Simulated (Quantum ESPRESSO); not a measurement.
## Worked example: self-consistent single point of Mg3Ir (P6_3/mmc, 8 atoms in the cell) in Quantum ESPRESSO

Method: PBEsol, SSSP 1.1.2 efficiency (PBE) pseudopotentials (plane waves; Quantum ESPRESSO).

This input was run:

```fortran
&control
 calculation = 'scf'
 prefix = 'scf'
 outdir = './tmp/'
 pseudo_dir = './'
 tprnfor = .true.
 tstress = .true.
/
&system
 ibrav = 0
 nat = 8
 ntyp = 2
 ecutwfc = 40
 ecutrho = 320
 occupations = 'smearing'
 smearing = 'gaussian'
 degauss = 0.0147
 input_dft = 'pbesol'
/
&electrons
 conv_thr = 1.0d-10
/
ATOMIC_SPECIES
Mg    24.3050  Mg.pbe-n-kjpaw_psl.0.3.0.UPF
Ir   192.2170  Ir_pbe_v1.2.uspp.F.UPF
ATOMIC_POSITIONS crystal
Mg    0.333333333    0.666666667    0.583000000
Mg    0.666666667    0.333333333    0.083000000
Mg    0.333333333    0.666666667    0.917000000
Mg    0.666666667    0.333333333    0.417000000
Mg    0.000000000    0.000000000    0.250000000
Mg    0.000000000    0.000000000    0.750000000
Ir    0.333333333    0.666666667    0.250000000
Ir    0.666666667    0.333333333    0.750000000
K_POINTS automatic
6 6 3  0 0 0
CELL_PARAMETERS angstrom
   4.636340950     0.000000000     0.000000000
  -2.318170475     4.015189043     0.000000000
   0.000000000     0.000000000     8.386997000
```

The program printed (abridged):

```
     file Mg.pbe-n-kjpaw_psl.0.3.0.UPF: wavefunction(s)  3S renormalized

     Message from routine setup:
     using ibrav=0 with symmetry is DISCOURAGED, use correct ibrav instead
     G-vector sticks info
     --------------------
     sticks:   dense  smooth     PW     G-vecs:    dense   smooth      PW
     Sum        1675     847    253               101797    36021    5711

     bravais-lattice index     =            0
     lattice parameter (alat)  =       8.7614  a.u.
     unit-cell volume          =    1053.6211 (a.u.)^3
     number of atoms/cell      =            8
     number of atomic types    =            2
     number of electrons       =        42.00
     number of Kohn-Sham states=           25
     kinetic-energy cutoff     =      40.0000  Ry
     charge density cutoff     =     320.0000  Ry
     scf convergence threshold =      1.0E-10
     mixing beta               =       0.7000
     number of iterations used =            8  plain     mixing
     Exchange-correlation= PBESOL
                           (   1   4  10   8   0   0   0)

     crystal axes: (cart. coord. in units of alat)
               a(1) = (   1.000000   0.000000   0.000000 )
               a(2) = (  -0.500000   0.866025   0.000000 )
               a(3) = (   0.000000   0.000000   1.808969 )

     reciprocal axes: (cart. coord. in units 2 pi/alat)
               b(1) = (  1.000000  0.577350 -0.000000 )
               b(2) = (  0.000000  1.154701  0.000000 )
               b(3) = (  0.000000 -0.000000  0.552801 )

     ./Mg.pbe-n-kjpaw_psl.0.3.0.UPF
     Pseudo is Projector augmented-wave + core cor, Zval =  2.0
     Shape of augmentation charge: PSQ
     Using radial grid of 1129 points,  4 beta functions with:
     Q(r) pseudized with 0 coefficients

     ./Ir_pbe_v1.2.uspp.F.UPF
     Pseudo is Ultrasoft + core correction, Zval = 15.0
     Using radial grid of  983 points,  7 beta functions with:
     Q(r) pseudized with  8 coefficients,  rinner =    1.400   1.400   1.400
                                                       1.400   1.400

     atomic species   valence    mass     pseudopotential
     Mg                2.00    24.30500     Mg( 1.00)
     Ir               15.00   192.21700     Ir( 1.00)

     24 Sym. Ops., with inversion, found (12 have fractional translation)

   Cartesian axes

     site n.     atom                  positions (alat units)
         1        Mg     tau(   1) = (  -0.0000000   0.5773503   1.0546289  )
         2        Mg     tau(   2) = (   0.5000000   0.2886751   0.1501444  )
         3        Mg     tau(   3) = (  -0.0000000   0.5773503   1.6588246  )
         4        Mg     tau(   4) = (   0.5000000   0.2886751   0.7543401  )
         5        Mg     tau(   5) = (   0.0000000   0.0000000   0.4522422  )
         6        Mg     tau(   6) = (   0.0000000   0.0000000   1.3567267  )
         7        Ir     tau(   7) = (  -0.0000000   0.5773503   0.4522422  )
         8        Ir     tau(   8) = (   0.5000000   0.2886751   1.3567267  )

     number of k points=    14  Gaussian smearing, width (Ry)=  0.0147
                       cart. coord. in units 2pi/alat
        k(    1) = (   0.0000000   0.0000000   0.0000000), wk =   0.0185185
        k(    2) = (   0.0000000   0.0000000   0.1842670), wk =   0.0370370
        k(    3) = (   0.0000000   0.1924501   0.0000000), wk =   0.1111111
   [... 11 lines left out ...]

     Dense  grid:   101797 G-vectors     FFT dimensions: (  50,  50,  96)

     Smooth grid:    36021 G-vectors     FFT dimensions: (  36,  36,  64)

     Initial potential from superposition of free atoms

     starting charge      40.9944, renormalised to      42.0000

     negative rho (up, down):  7.475E-01 0.000E+00

     Self-consistent Calculation

     iteration #  1     ecut=    40.00 Ry     beta= 0.70
     Davidson diagonalization with overlap
     ethr =  1.00E-02,  avg # of iterations =  2.1

     negative rho (up, down):  5.790E-01 0.000E+00

     total energy              =    -556.84590775 Ry
     estimated scf accuracy    <       4.27718611 Ry

     iteration #  2     ecut=    40.00 Ry     beta= 0.70
     Davidson diagonalization with overlap
     ethr =  1.00E-02,  avg # of iterations =  3.0

     negative rho (up, down):  6.489E-01 0.000E+00

     total energy              =    -558.26620744 Ry
     estimated scf accuracy    <      13.03679440 Ry

     iteration #  3     ecut=    40.00 Ry     beta= 0.70
     Davidson diagonalization with overlap
     ethr =  1.00E-02,  avg # of iterations =  2.0

     negative rho (up, down):  6.617E-01 0.000E+00

     total energy              =    -559.33325104 Ry
     estimated scf accuracy    <       0.75608801 Ry

   [... 10 blocks of this kind left out ...]

     iteration # 14     ecut=    40.00 Ry     beta= 0.70
     Davidson diagonalization with overlap
     c_bands:  1 eigenvalues not converged
     c_bands:  3 eigenvalues not converged
     ethr =  3.31E-13,  avg # of iterations = 16.9

     negative rho (up, down):  6.505E-01 0.000E+00

     total energy              =    -559.54144482 Ry
     estimated scf accuracy    <          7.0E-10 Ry

     iteration # 15     ecut=    40.00 Ry     beta= 0.70
     Davidson diagonalization with overlap
     ethr =  3.31E-13,  avg # of iterations =  2.6

     negative rho (up, down):  6.505E-01 0.000E+00

     End of self-consistent calculation

          k = 0.0000 0.0000 0.0000 (  4513 PWs)   bands (ev):

   -40.7410 -40.7410 -40.7409 -40.7409 -40.6998 -40.6994  -0.2814   1.2407
     2.7865   4.4326   4.6100   4.6100   4.6904   4.6904   5.2300   5.2300
     5.2584   5.5264   5.5264   8.5479   9.1091   9.1091   9.9669  10.2120
    10.2120

          k = 0.0000 0.0000 0.1843 (  4508 PWs)   bands (ev):

   -40.7409 -40.7409 -40.7409 -40.7409 -40.6997 -40.6995  -0.0405   0.6273
     3.5296   4.2378   4.6157   4.6157   4.6564   4.6564   5.3207   5.3207
     5.4695   5.4695   5.6437   7.0241   9.2984   9.2984   9.8256   9.8256
    10.8505

   [... 12 blocks of this kind left out ...]

     the Fermi energy is     6.9793 ev

!    total energy              =    -559.54144482 Ry
     estimated scf accuracy    <          5.5E-12 Ry
     smearing contrib. (-TS)   =      -0.00406677 Ry
     internal energy E=F+TS    =    -559.53737805 Ry

     The total energy is F=E-TS. E is the sum of the following terms:
     one-electron contribution =    -178.45155223 Ry
     hartree contribution      =     105.88899653 Ry
     xc contribution           =    -109.74295422 Ry
     ewald contribution        =    -194.52855612 Ry
     one-center paw contrib.   =    -182.70331202 Ry

     convergence has been achieved in  15 iterations

     negative rho (up, down):  6.505E-01 0.000E+00

     Forces acting on atoms (cartesian axes, Ry/au):

     atom    1 type  1   force =     0.00000000    0.00000000   -0.01385757
     atom    2 type  1   force =     0.00000000    0.00000000   -0.01385757
     atom    3 type  1   force =     0.00000000    0.00000000    0.01385757
     atom    4 type  1   force =    -0.00000000   -0.00000000    0.01385757
     atom    5 type  1   force =     0.00000000    0.00000000    0.00000000
     atom    6 type  1   force =    -0.00000000   -0.00000000    0.00000000
     atom    7 type  2   force =     0.00000000   -0.00000000    0.00000000
     atom    8 type  2   force =     0.00000000    0.00000000    0.00000000

     Total force =     0.027715     Total SCF correction =     0.000000

     negative rho (up, down):  6.505E-01 0.000E+00
          total   stress  (Ry/bohr**3)                   (kbar)     P=      -46.51
  -0.00032147   0.00000000   0.00000000          -47.29        0.00        0.00
   0.00000000  -0.00032147  -0.00000000            0.00      -47.29       -0.00
   0.00000000  -0.00000000  -0.00030561            0.00       -0.00      -44.96

   JOB DONE.
```

The run converged in 15 iterations.

The starting cell comes from a database of published, mostly measured structures (it also holds non-ambient and calculated ones), without a prior relaxation at this level. Its lattice was rescaled by a random factor within 2.5 % of one. Spin-orbit coupling is off. Spin polarisation is off. With a pressure of about -5 GPa the cell is away from its equilibrium volume at this level.

Cost on one core of a shared machine: roughly 80 s.
